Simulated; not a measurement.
By hand: formation energy of NbC (rock salt, Fm-3m) from the elements

Consider the formation energy of NbC (rock salt, Fm-3m) from the elements. Reaction: C (graphite) + Nb (bcc) → NbC (rock salt). A negative value means that the right-hand side lies lower. The value is per atom of the solid.

NbC (rock salt, Fm-3m), 2 atoms in the cell; spin state with PBE: run without spin. Conventional cell: a = b = c = 4.4497 Å, α = β = γ = 90.00°.

Method: PAW, neutral cells at 0 K with nuclei at rest, on structures from PBE+D3(BJ). The program runs with its default PAW set. Other levels take these structures. The lattices are those relaxed with PBE+D3(BJ), so at other levels the solids can be strained, which adds to the spread. A dispersion term (D3(BJ), or D4 for r2SCAN) was computed beside these levels and is taken off wherever the name lacks it.

Total energies of the cells in eV, at zero smearing width. They compare only within one column; the weights balance every element.

| cell | atoms | weight | PBE | LDA |
|---|---|---|---|---|
| NbC (rock salt) | 2 | +4 | -4804.30415 | -4686.83509 |
| C (graphite) | 4 | −1 | -1003.71719 | -971.91362 |
| Nb (bcc) | 1 | −4 | -4552.26937 | -4442.59478 |

PBE: 4 × (-4804.30415) − (-1003.71719) − 4 × (-4552.26937) = -4.422 eV; dividing by 8 atoms gives -0.55 eV/atom.

LDA: 4 × (-4686.83509) − (-971.91362) − 4 × (-4442.59478) = -5.048 eV; dividing by 8 atoms gives -0.63 eV/atom.

What follows from the PBE value: A formula unit of NbC has 2 atoms, so it forms with -0.5527 × 2 = -1.105 eV, or -106.6 kJ/mol at 96.485 kJ/mol per eV.
